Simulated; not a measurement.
CdS under load (space group P6_3mc), the program with r2SCAN with spin-orbit coupling, rigid bands. Condition of this run: hydrostatic pressure of -1.6 GPa (compression positive) (the target of the relaxation). Band gap 1.62 eV, N_c = 1.70e18 cm⁻³ and N_v = 5.09e19 cm⁻³ at 300 K, conductivity masses along y (a = (4.16, 0.00, 0.00) Å; b = (-2.08, 3.60, 0.00) Å; c = (0.00, 0.00, 6.77) Å) of 0.174 mₑ (electrons) and 1.22 mₑ (holes). Take k_BT = 0.02585 eV.

Task: Find the intrinsic carrier density and the intrinsic Fermi level.

Result: n_i = √(N_c N_v) exp(−E_g/2k_BT) = 9.30e18 × exp(−31.33) = 2.3e5 cm⁻³. The level lies (k_BT/2) ln(N_v/N_c) = 44 meV from mid-gap (positive towards the conduction band). Each 0.1 eV added to the gap lowers n_i by a factor of 6.9.

Task: What thermal injection velocity √(2k_BT/πm) limits a ballistic channel along the direction named?

Result: 1.29e7 cm/s for electrons and 4.87e6 cm/s for holes, a ratio of √(m_h/m_e) = 2.65, for dilute carriers.

Task: A film of it is 8 nm thick, with its normal along the direction named. Estimate the confinement energies in an infinite well.

Result: ħ²π²/(2m t²) = 0.376 eV·nm²/(m/mₑ × t²) gives 33.8 meV for electrons and 4.82 meV for holes, so the gap would widen to about 1.66 eV. Finite barriers and nonparabolic bands lower this, and with several valleys or bands the heaviest mass along the normal sets the lowest level, not this average.

Rigid bands with the computed gap; masses take one relaxation time for all states. Geometry: cell and atoms relaxed with PBEsol.
